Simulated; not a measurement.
**F on the 1x1 (0001) surface of W2C (cut with top plane 3 W), one in a 1x1 cell, started at the site 'hollow W-W-W over C at depth 3.5 Å'**

Host crystal: W2C, a metal or without a clear band gap (PBE).

Computed with PBE (plane waves to 420 eV, PAW).

Model: 18-atom slab, 7.0 Å thick at the start under the adsorbate (thin: gaps and levels are the slab's own), 6x6x1 mesh, Fermi-Dirac 0.1 eV, dipole correction, 8 atoms held, the rest relaxed; start symmetry kept, larger cells not searched; no spin, no spin-orbit, no U, no dispersion correction. At the end it is bonded to 3 W. In PBE this state lies 0.07 eV over the lowest of the starts that converged ('top W').

- adsorption energy against ½ F2(g): -3.71 eV
- work function of the top face: 4.77 eV
- change of the work function: -0.19 eV
- change of the step from the bottom to the top vacuum level, against the clean slab: -0.19 eV
- energy released by relaxation: 0.004 eV
- height of the binding atom over the mean of the host atoms within 0.3 Å of the top one: 1.541 Å
- nearest host atoms of the binding atom: W at 2.26 Å, W at 2.26 Å, W at 2.26 Å
- largest move of a host atom: 0.01 Å
- caution: the clean host was not checked against rearrangement in a larger or rattled cell
- cost: around 60 core-seconds (rough)

A negative adsorption energy means that the adsorbate is more stable on the surface than in its reference.
